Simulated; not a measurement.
NH2 on the 1x1 (10-10) surface of wurtzite AlN (cut with top plane Al + N), one in a 2x1 cell, energies for each (31.4 Å²). Energies are against NH3(g) − ½ H2(g), without zero-point or thermal terms; each row is named by its start (#2, #3: further inequivalent places of a kind). No converged result for: 1 more start.

Host crystal: wurtzite AlN, with a band gap (PBE, scalar-relativistic without spin-orbit coupling).

These are PBE (plane waves to 420 eV, PAW) values and carry that method's errors.

Model: 35-atom slab, 8.9 Å thick at the start under the adsorbate (thin: gaps and levels are the slab's own), 3x4x1 mesh, Fermi-Dirac 0.01 eV, dipole correction, 16 atoms held, the rest relaxed; each run with such symmetry as its start has; spin-polarised, no spin-orbit, no U, no dispersion correction.

A negative adsorption energy means that the adsorbate is more stable on the surface than in its reference. Starts that drift may end in the same place. The two runs that end at 1.87 eV kept a mirror plane from their starts, which can hold NH2 between two Al atoms, so they may be saddle points and not stable sites. Heights count from the host atoms within 0.3 Å of the top one. Moments of ungapped slabs depend on the mesh.

```csv
starting site,E_ads (eV),height (Å),nearest host atom (Å),bonded to,change of the vacuum step (eV),lateral drift (Å),moment (μB)
top Al,0.27,1.70,Al 1.85,Al,-0.59,1.1,1.0
top Al #2,1.87,1.83,Al 2.34,2 Al,-0.80,2.5,1.0
hollow Al-Al-N-N,0.27,1.70,Al 1.86,Al,-0.60,2.3,1.0
hollow beside Al,0.27,1.70,Al 1.86,Al,-0.61,1.2,1.0
bridge Al-Al-Al-N (span 3.1 Å),1.87,1.85,Al 2.37,2 Al,-0.78,0.9,1.0
```
